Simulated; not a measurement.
**A computed series for GaSe: response to strain**

Take GaSe in the beta-GaS type structure (space group P6_3/mmc, No. 194; a = 3.769 Å, c = 15.964 Å; layered, stacked along the Cartesian z axis) as the base. Axes: x lies along a and z along c of the hexagonal cell.

Strains are applied to the cell and any free atomic positions relax; under biaxial strain the out-of-plane vector relaxes too.

Levels (PAW, earlier PAW set): PBE-D3(BJ) (420 eV, no spin-orbit coupling); r2SCAN+rVV10 (500 eV, no spin-orbit coupling).

The base cell above is that of PBE-D3(BJ); each level relaxes its own structures.

Notes on the quantities. pressure: mean of the normal stresses, compression positive.

```tsv
case	pressure, PBE-D3(BJ)	pressure, r2SCAN+rVV10
biaxial strain −0.88 %, plane normal [001], relaxed out of plane	0.68 GPa	0.78 GPa
biaxial strain +1.48 %, plane normal [001], relaxed out of plane	-1.03 GPa	-1.16 GPa
isotropic strain −0.94 %	1.05 GPa	1.15 GPa
isotropic strain +3.27 %	-2.58 GPa	-2.81 GPa
uniaxial strain ε_yy = −0.83 %	0.35 GPa	0.41 GPa
uniaxial strain ε_yy = +3.09 %	-1.19 GPa	-1.31 GPa
uniaxial strain ε_zz = −5.63 %	1.79 GPa	1.74 GPa
uniaxial strain ε_zz = −1.25 %	0.26 GPa	0.27 GPa
```

The two levels differ by at most about 0.23 GPa. They put the cases in the same order.

Whether these cells are dynamically stable was not tested.
